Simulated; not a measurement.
Consider a periodic stack without vacuum, rock-salt TaC (1 1 1) on 4H silicon carbide (0 0 1) (film strained to the substrate, started from cuts of the bulks and a machine-learned relaxation): substrate slab Si8C8, film C4Ta4, surface cells [[0, 1], [-1, 0]] and [[1, 0], [0, 1]], film strained by -2.2 and -2.2 %, outermost planes Si/C and C/Ta as cut, which need not be the usual terminations and can put a slab off its formula. Its start:

```
CELL_PARAMETERS angstrom
      3.09409     0.00000     0.05805
      1.54704     2.67956     0.04667
     -0.15581     0.65987    31.59930
ATOMIC_POSITIONS crystal
  Si 0.11882 0.10714 0.03028
  Si 0.09523 0.00262 0.18855
  Si 0.43077 0.37445 0.10838
  Si 0.76775 0.63278 0.26881
  C  0.09771 0.04846 0.08879
  C  0.09993 0.97317 0.24849
  C  0.42864 0.34369 0.16807
  C  0.78019 0.61421 0.32880
  Si 0.11533 0.94143 0.34892
  Si 0.13612 0.91827 0.50895
  Si 0.46216 0.25876 0.42907
  Si 0.80583 0.57643 0.58918
  C  0.12758 0.93074 0.40877
  C  0.14065 0.91434 0.56861
  C  0.46951 0.25634 0.48879
  C  0.82687 0.55672 0.64862
  C  0.18870 0.25978 0.67462
  C  0.50029 0.57220 0.75795
  C  0.82495 0.87622 0.84252
  C  0.14740 0.17457 0.92740
  Ta 0.80767 0.92966 0.71598
  Ta 0.16660 0.22525 0.79975
  Ta 0.48786 0.52808 0.88498
  Ta 0.80488 0.81997 0.96802
```

The start was prepared with a machine-learned potential, and the result is one local minimum, with the in-plane cell held and forces under 0.04 eV/Å; the film can end far from its bulk form.

Calculation: PBE (plane waves to 420 eV, PAW). Scalar-relativistic, without spin–orbit coupling; the runs are not spin-polarised; PBE gaps are too small against experiment. Its k-point mesh 12×12×1, Fermi–Dirac width 0.05 eV.

Q: Predict the relaxed interface.

A: 
| Property | Value |
|---|---|
| interface area | 8.3 Å² |
| period | 31.48 Å |
| gaps between the outermost planes at the two interfaces | 0.82 and 1.97 Å |
| Si–Ta contacts across the interfaces within 1.22 times the sum of covalent radii | 3, mean 2.66 Å |
| C–C contacts across the interfaces within 1.22 times the sum of covalent radii | 1, mean 1.31 Å |
| C–Ta contacts across the interfaces within 1.22 times the sum of covalent radii | 1, mean 2.34 Å |
| estimate of the barrier | withheld, since the two interfaces are unlike |
| slope of the mean potential energy in the substrate | +4.2 MV/cm × e |
